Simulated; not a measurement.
Given:

```yaml
crystal:
  lattice:
    - [3.76729, 0.00000, 0.00000]
    - [-1.88365, 3.26257, 0.00000]
    - [0.00000, 0.00000, 6.05887]
  atoms:
    - { symbol: Br, position: [0.33333, 0.66667, 0.25145] }
    - { symbol: Mg, position: [0.00000, 0.00000, 0.50000] }
    - { symbol: Br, position: [0.66667, 0.33333, 0.74855] }
```

No spin polarisation.

Computed with DFT with PBEsol-D3(BJ), PAW potentials and a 420 eV plane-wave cutoff, no SOC. k-mesh 10×10×6 (Γ-centred); smearing 0.05 eV (Fermi–Dirac).

Problem. What is the computed band gap?

Solution. 4.26 eV.

Problem. Predict the gap character (in this cell's own zone, which can be folded).

Solution. Direct at Γ.

Problem. Predict the width of the top valence band.

Solution. 1.47 eV.

Semilocal Kohn–Sham gaps tend to fall short of experiment. No symmetry-breaking start was tried, so stability is untested.
